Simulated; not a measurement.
# Response to strain in NaCl

Consider NaCl in the rock salt structure (space group Fm-3m, No. 225).

```
NaCl
1.0
    0.00000     2.84777     2.84777
    2.84777     0.00000     2.84777
    2.84777     2.84777     0.00000
Na Cl
1 1
Direct
  0.00000   0.00000   0.00000
  0.50000   0.50000   0.50000
```

Cartesian axes are those of the cell as printed.

Strains are applied to the cell and any free atomic positions relax.

Computed with Kohn–Sham DFT with the PBE functional, run with PAW and 420 eV plane waves, without spin-orbit coupling.

Notes on the quantities. pressure: mean of the normal stresses, compression positive; energy relative to the base: free energy F.

```tsv
variant	pressure	energy relative to the base	band gap
base	0.00 GPa	0 meV/atom	5.00 eV
tensor shear ε_xy = +2.00 %	0.01 GPa	+1.4 meV/atom	4.92 eV
tensor shear ε_xy = +0.57 %	0.00 GPa	+0.1 meV/atom	4.98 eV
tensor shear ε_xy = +0.86 %	0.01 GPa	+0.3 meV/atom	4.96 eV
tensor shear ε_xy = +1.43 %	0.01 GPa	+0.7 meV/atom	4.94 eV
tensor shear ε_xy = +1.71 %	0.01 GPa	+1.0 meV/atom	4.93 eV
tensor shear ε_xy = +0.29 %	0.00 GPa	0.0 meV/atom	4.99 eV
tensor shear ε_xy = +1.14 %	0.01 GPa	+0.5 meV/atom	4.95 eV
```

No phonon test of stability was made.
